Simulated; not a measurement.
Start from Ag in the fcc (Cu type) structure (space group Fm-3m, No. 225; a = 4.105 Å; relaxed with 0.1 eV smearing). Axes: x, y, z lie along the cube axes.

Level of theory: r2SCAN, PAW, 500 eV (no SOC), earlier PAW set.

Strains are applied to the cell and any free atomic positions relax; under stress the whole cell relaxes.

One change was made to it. Results:

| quantity | base | after |
|---|---|---|
| energy relative to the base (free energy F) | 0 meV/atom | +3.8 meV/atom |

### Question
Which of these changes matches the shifts?
A. uniaxial strain ε_yy = −0.41 %
B. isotropic strain −0.55 %
C. uniaxial strain ε_xx = −1.43 %
D. uniaxial stress, 2 GPa tension along x

### Answer
D, uniaxial stress, 2 GPa tension along x. The volume per atom rises from 17.29 to 17.42 Å³. For comparison, the energy relative to the base in the other runs: uniaxial strain ε_yy = −0.41 % gives +0.1 meV/atom; isotropic strain −0.55 % gives +1.6 meV/atom; uniaxial strain ε_xx = −1.43 % gives +1.4 meV/atom.

Beyond what the load breaks, stability against distortions was not tested.
